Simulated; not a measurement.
Consider WSi₂ (space group I4/mmm, No. 139; a = 3.212 Å, c = 7.804 Å).

The other end (x = 1) is Os₂W (space group I4/mmm, No. 139; a hypothetical phase, not in the database extracts checked): 15.05 Å³/atom, gap zero; this end may not be an ambient phase.

Calculations: r2SCAN, no spin-orbit coupling.

For the base:

```
Property           Result
---------------  --------
Volume per atom  13.42 Å³
```

One thing is altered: Os replaces 37.5 % of the Si, ordered in a cell of 12 atoms (starting symmetry Pmm2) and fully relaxed.

Tabulated Pauling electronegativity and covalent radius: Si 1.90, 1.11 Å; Os 2.20, 1.44 Å.

Starting cell:

```yaml
crystal:
  lattice:
    - [-3.25975, 0.00000, 0.00000]
    - [0.00000, -6.51950, 0.00000]
    - [0.00000, 0.00000, 7.92134]
  atoms:
    - { symbol: W, position: [0.00000, 0.00000, 0.00000] }
    - { symbol: W, position: [0.50000, 0.75000, 0.50000] }
    - { symbol: W, position: [0.00000, 0.50000, 0.00000] }
    - { symbol: W, position: [0.50000, 0.25000, 0.50000] }
    - { symbol: Si, position: [0.00000, 0.00000, 0.33486] }
    - { symbol: Si, position: [0.50000, 0.75000, 0.83486] }
    - { symbol: Si, position: [0.00000, 0.50000, 0.33486] }
    - { symbol: Si, position: [0.50000, 0.25000, 0.83486] }
    - { symbol: Si, position: [0.00000, 0.00000, 0.66514] }
    - { symbol: Os, position: [0.50000, 0.75000, 0.16514] }
    - { symbol: Os, position: [0.00000, 0.50000, 0.66514] }
    - { symbol: Os, position: [0.50000, 0.25000, 0.16514] }
```

Q: What does the calculation give for the volume per atom after the change?

A: The volume per atom goes up by 0.498 Å³ to 13.91 Å³.

These are small ordered cells, not random alloys; other orderings at the same x differ. No phonon test of stability was made. The final runs are not spin-polarised. Under x(Os) = 0.375, 12 atoms, Pmm2 the cell changed shape so far that it is another structure.
